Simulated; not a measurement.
# Energy of rock-salt AgI (model structure) less that of zinc-blende AgI (metastable phase), by level of theory

No measured value is used here.

| level (code) | value (meV/atom) |
|---|---|
| LDA | 36 |
| PBE | 94 |
| rVV10 | 3 |

Each level is taken at its own relaxed cell. The program's density-functional and Hartree–Fock values are scalar-relativistic unless marked +SOC, with PAW data made under PBE.

A model structure was made by putting elements into a prototype or built by hand; it is no filed structure, need not be a known phase, and can be a saddle point held by its symmetry.

The program is a quantum-chemistry and plane-wave code.
